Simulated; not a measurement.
Surface energy of the (111) surface of germanium in its 1x1 cell, relaxed from an ideal cut (the real face may reconstruct), outermost plane spacing 0.83 Å in the ideal cut, worked from total energies, which count from the potentials' own zero.

Method: LDA, at the PBE geometry (plane waves to 420 eV, PAW).

Slab: 8 atoms, 10.8 Å thick at the start; k 7x7x1, smearing 0.025 eV, dipole-corrected; single point; on the structure that PBE left under its start's symmetry; no spin (no spin-polarised run to compare, though such a face may carry moments), no spin-orbit, no U. The slab shows no gap on its mesh.

| quantity | value |
|---|---|
| slab, Ge8 | -33723.3188 eV |
| bulk cell, Ge2, on the slab's in-plane mesh | -8431.3762 eV |
| area of one face | 14.366 Å² |

What surface energy follows, as the mean over the slab's two faces?

the slab holds N = 4 bulk cells, so E(slab) − N·E(bulk) = 2.186 eV. Divided by 2A = 28.73 Å² this is 76.1 meV/Å², and with 1 eV/Å² = 16.02 J/m², γ = 1.22 J/m².
